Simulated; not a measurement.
Consider CsCaBr₃ in the cubic perovskite structure (space group Pm-3m, No. 221; a = 5.640 Å; a cell from a computed database, its experimental status unchecked).

Levels (PAW): PBEsol (420 eV, no spin-orbit coupling); PBEsol+SOC (420 eV, spin-orbit coupling included).

The geometry is relaxed with PBEsol.

```
Property                       Result
--------------------  ---------------
PBEsol pressure              0.00 GPa
PBEsol electron mass   0.32 mₑ (at Γ)
PBEsol gap character  indirect, R → Γ
PBEsol band gap               4.40 eV
```

Q: Predict the pressure, electron mass, gap character and band gap from PBEsol+SOC.

A: The pressure remains 0.00 GPa; the electron mass remains 0.32 mₑ (at Γ); the gap character remains indirect, R → Γ; the band gap decreases by 0.10 eV (4.40 eV → 4.30 eV).

Single points use the geometry relaxed with PBEsol. Differences between runs with and without spin-orbit coupling are approximate. Effective masses come from finite differences of ±0.01 Å⁻¹. No phonon test of stability was made. Many cubic perovskites are stable only at high temperature; tilts and polar distortions were not tested.
